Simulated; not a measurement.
The parent structure is Al in the fcc (Cu type) structure (space group Fm-3m, No. 225; relaxed with 0.1 eV smearing).

```
Al
1.0
    0.00000     1.99683     1.99683
    1.99683     0.00000     1.99683
    1.99683     1.99683     0.00000
Al
1
Direct
  0.00000   0.00000   0.00000
```

Cartesian axes are those of the cell as printed.

Level of theory: r2SCAN (plane waves to 500 eV, PAW, without spin-orbit coupling).

Strains are applied to the cell and any free atomic positions relax; under biaxial strain the out-of-plane vector relaxes too.

One change was made to it. Results:

The energy rises by 11 meV/atom.

### Question
Name the change that was made.
A. biaxial strain −1.25 %, plane normal [111], relaxed out of plane
B. biaxial strain −2.08 %, plane normal [111], relaxed out of plane
C. biaxial strain −2.50 %, plane normal [111], relaxed out of plane

### Answer
C, biaxial strain −2.50 %, plane normal [111], relaxed out of plane. The nearest neighbours within the (111) plane move closer, from 2.824 Å to 2.753 Å. For comparison, the energy relative to the base in the other runs: biaxial strain −1.25 %, plane normal [111], relaxed out of plane gives +2.6 meV/atom; biaxial strain −2.08 %, plane normal [111], relaxed out of plane gives +7.6 meV/atom.

Stability against distortions was not tested.

The program is a code for electronic structure.
